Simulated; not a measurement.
**Sn, response to strain**

The reference is Sn (space group I4_1/amd, No. 141; relaxed with 0.1 eV smearing).

```yaml
crystal:
  lattice:
    - [-2.94409, 2.94409, 1.59361]
    - [2.94409, -2.94409, 1.59361]
    - [2.94409, 2.94409, -1.59361]
  atoms:
    - { symbol: Sn, position: [0.75000, 0.25000, 0.50000] }
    - { symbol: Sn, position: [0.00000, 0.00000, 0.00000] }
```

Cartesian axes are those of the cell as printed.

Strains are applied to the cell and any free atomic positions relax; under biaxial strain the out-of-plane vector relaxes too; under stress the whole cell relaxes.

Level of theory: r2SCAN (plane waves to 500 eV, PAW, spin-orbit coupling left out), earlier PAW set.

Notes on the quantities. energy relative to the base: free energy F.

```tsv
change	energy relative to the base	space group	volume per atom
base	0 meV/atom	I4_1/amd (No. 141)	27.63 Å³
biaxial strain +0.64 %, plane normal [001], relaxed out of plane	(withheld)	I4_1/amd (No. 141)	(withheld)
isotropic strain −5.74 %	+173 meV/atom	I4_1/amd (No. 141)	23.14 Å³
uniaxial strain ε_yy = +4.18 %	+12 meV/atom	Imma (No. 74)	28.78 Å³
uniaxial strain ε_zz = +0.59 %	+0.3 meV/atom	I4_1/amd (No. 141)	27.79 Å³
uniaxial stress, 8 GPa tension along x	+86 meV/atom	P6/mmm (No. 191)	29.90 Å³
```

Problem. Complete the table.

Solution. 
- biaxial strain +0.64 %, plane normal [001], relaxed out of plane, energy relative to the base: +0.8 meV/atom
- biaxial strain +0.64 %, plane normal [001], relaxed out of plane, volume per atom: 27.86 Å³

A biaxial case was relaxed in a doubled cell and then solved in the primitive one. Under 8 GPa tension along x the crystal left the β-Sn structure and relaxed into the simple hexagonal one, so that row is a change of phase and not an elastic response. Stability under load was not tested beyond the relaxation.

The program is a first-principles code.
